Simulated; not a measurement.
Consider CdSe in the wurtzite structure (space group P6_3mc, No. 186; a = 4.3019 Å, c = 7.0211 Å).

The other end (x = 1) is CuSe in the wurtzite structure (space group P6_3mc, No. 186; a hypothetical phase, not in the database extracts checked): 19.59 Å³/atom, gap zero; this end may not be an ambient phase.

The values are results of DFT with PBEsol, PAW potentials and a 420 eV plane-wave cutoff, scalar-relativistic without spin-orbit coupling, not measurements.

It is then changed as follows: a fraction x = 0.667 of the Cd sites is given to Cu, ordered in a cell of 12 atoms (starting symmetry P3m1) and fully relaxed.

Starting cell:

```yaml
crystal:
  lattice:
    - [-1.99486, -3.45519, 0.00000]
    - [-1.99486, 3.45519, 0.00000]
    - [0.00000, 0.00000, -19.53464]
  atoms:
    - { symbol: Cu, position: [0.33333, 0.66667, 0.99985] }
    - { symbol: Cu, position: [0.33333, 0.66667, 0.66651] }
    - { symbol: Cu, position: [0.33333, 0.66667, 0.33318] }
    - { symbol: Cd, position: [0.66667, 0.33333, 0.83318] }
    - { symbol: Cd, position: [0.66667, 0.33333, 0.49985] }
    - { symbol: Cu, position: [0.66667, 0.33333, 0.16651] }
    - { symbol: Se, position: [0.33333, 0.66667, 0.79175] }
    - { symbol: Se, position: [0.33333, 0.66667, 0.45842] }
    - { symbol: Se, position: [0.33333, 0.66667, 0.12509] }
    - { symbol: Se, position: [0.66667, 0.33333, 0.95842] }
    - { symbol: Se, position: [0.66667, 0.33333, 0.62509] }
    - { symbol: Se, position: [0.66667, 0.33333, 0.29175] }
```

Q: Estimate the effect on the mixing energy.

A: The mixing energy comes out as +0.06 eV/atom (to 0.01 eV only: unlike meshes or grids) (against an end that may be hypothetical).

Q: Predict the new mean first-shell distances.

A: The mean first-shell distances comes out as Cd–Se 2.592 Å (shortest bond in the end compound 2.633 Å), Cu–Se 2.366 Å (in the end compound one bond of 2.332 Å and three of 2.344 Å).

These are small ordered cells, not random alloys; other orderings at the same x differ. No phonon test of stability was made. The final runs are not spin-polarised.
